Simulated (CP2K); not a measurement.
A working CP2K input for SiC (P6_3mc, 16 atoms in the cell) (DFT PBE, GPW, DZVP-MOLOPT-SR-GTH basis, GTH-PBE potentials (GTH_POTENTIALS)):

```
&GLOBAL
  PROJECT scf
  RUN_TYPE ENERGY_FORCE
  PRINT_LEVEL LOW
&END GLOBAL
&FORCE_EVAL
  METHOD Quickstep
  STRESS_TENSOR ANALYTICAL
  &DFT
    BASIS_SET_FILE_NAME BASIS_MOLOPT
    POTENTIAL_FILE_NAME GTH_POTENTIALS
    &QS
      METHOD GPW
      EPS_DEFAULT 1E-10
    &END QS
    &MGRID
      CUTOFF 400
      REL_CUTOFF 40
      NGRIDS 4
    &END MGRID
    &SCF
      SCF_GUESS ATOMIC
      EPS_SCF 1E-6
      MAX_SCF 100
      ADDED_MOS 11
      &DIAGONALIZATION
        ALGORITHM STANDARD
      &END DIAGONALIZATION
      &MIXING
        METHOD BROYDEN_MIXING
        ALPHA 0.2
        NBUFFER 10
        BETA 1.5
      &END MIXING
    &END SCF
    &KPOINTS
      SCHEME MONKHORST-PACK 8 8 1
      GAMMA_CENTERED T
    &END KPOINTS
    &XC
      &XC_FUNCTIONAL PBE
      &END XC_FUNCTIONAL
    &END XC
    &PRINT
      &MO
        EIGENVALUES T
        OCCUPATION_NUMBERS T
        NDIGITS 8
        FILENAME mo
        &EACH
          QS_SCF 0
        &END EACH
        ADD_LAST NUMERIC
      &END MO
      &MULLIKEN OFF
      &END MULLIKEN
    &END PRINT
  &END DFT
  &SUBSYS
    &CELL
      ABC 3.07718000 3.07717995 20.12563000
      ALPHA_BETA_GAMMA 90.00000000 90.00000000 120.00000048
      PERIODIC XYZ
    &END CELL
    &COORD
      SCALED
      Si       0.33333300     0.66666700     0.87520000
      Si       0.66666700     0.33333300     0.37520000
      Si       0.33333300     0.66666700     0.62499000
      Si       0.66666700     0.33333300     0.12499000
      Si       0.00000000     0.00000000     0.00009000
      Si       0.00000000     0.00000000     0.50009000
      Si       0.66666700     0.33333300     0.75010000
      Si       0.33333300     0.66666700     0.25010000
      C        0.33333300     0.66666700     0.34413000
      C        0.66666700     0.33333300     0.84413000
      C        0.66666700     0.33333300     0.21872000
      C        0.33333300     0.66666700     0.71872000
      C        0.00000000     0.00000000     0.59385000
      C        0.00000000     0.00000000     0.09385000
      C        0.33333300     0.66666700     0.96893000
      C        0.66666700     0.33333300     0.46893000
    &END COORD
    &KIND Si
      BASIS_SET DZVP-MOLOPT-SR-GTH
      POTENTIAL GTH-PBE-q4
    &END KIND
    &KIND C
      BASIS_SET DZVP-MOLOPT-SR-GTH
      POTENTIAL GTH-PBE-q4
    &END KIND
  &END SUBSYS
  &PRINT
    &FORCES ON
    &END FORCES
    &STRESS_TENSOR ON
    &END STRESS_TENSOR
  &END PRINT
&END FORCE_EVAL
```

The run converged in 19 iterations: free energy E − TS -2099.9613 eV; top of the valence band (on the code's own zero) 8.08 eV; gap on the k-point mesh 1.84 eV; pressure 2.91 GPa; largest force (vector length) 0.012 eV/Å. Each of these slips is then made, one at a time:

(1)
```diff
-      CUTOFF 400
+      CUTOFF 40
```

(2)
```diff
+    CHARGE -1
```

Q: What happens in each case?

A: 
(1) A basis or grid far too coarse for these potentials. The run converged in 19 iterations without an error; against the sound input the free energy goes down by 243 meV/atom, the pressure goes from 2.91 to 15.27 GPa, the largest force goes from 0.012 to 4.698 eV/Å and the gap on the mesh goes from 1.838 to 1.546 eV.

(2) An odd electron count with paired, fixed occupations. The program stopped before any SCF iteration, with the message: Use the LSD option for an odd number of electrons qs_environment.F:2033.

The starting cell comes from a database of computed structures (which also holds hypothetical and non-ambient phases and stackings), without a prior relaxation at this level. Values carry the incompleteness of an atom-centred basis.

Left out of this page: 4 runs of the series outside the window shown, repeating another row's setting, or not comparable; 1 run of the series held back from this collection.
